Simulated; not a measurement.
Take Si in the diamond structure (space group Fd-3m, No. 227; a = 5.402 Å) as the base.

Structures relaxed with LDA/PAW, spin-orbit coupling left out.

Base:

Simulated powder pattern, Mo Kα, λ = 0.71073 Å (kinematic, ideal powder, no thermal factors, no anomalous dispersion; the 14 strongest lines at most, above 2 %, up to 2θ = 40°):

```
2θ (°)  I/Imax (%)    hkl
------  ----------  -----
13.08          100  (111)
21.45           75  (220)
25.20           47  (311)
30.51           13  (400)
33.33           20  (331)
37.60           27  (422)
39.98           14  (511)
```

After one change:

Simulated powder pattern, Mo Kα, λ = 0.71073 Å (kinematic, ideal powder, no thermal factors, no anomalous dispersion; the 14 strongest lines at most, above 2 %, up to 2θ = 40°):

```tsv
2θ (°)	I/Imax (%)
13.22	100
21.67	74
25.46	47
30.83	13
33.67	20
37.99	26
```

**Question.** Which of these changes matches the shifts?
A) isotropic strain +3.00 %
B) isotropic strain +1.00 %
C) isotropic strain +0.50 %
D) isotropic strain −1.00 %

**Answer.** D, isotropic strain −1.00 %. Its volume per atom is 19.12 Å³ against 19.71 Å³, and its space group is Fd-3m (No. 227).

Whether these cells are dynamically stable was not tested.
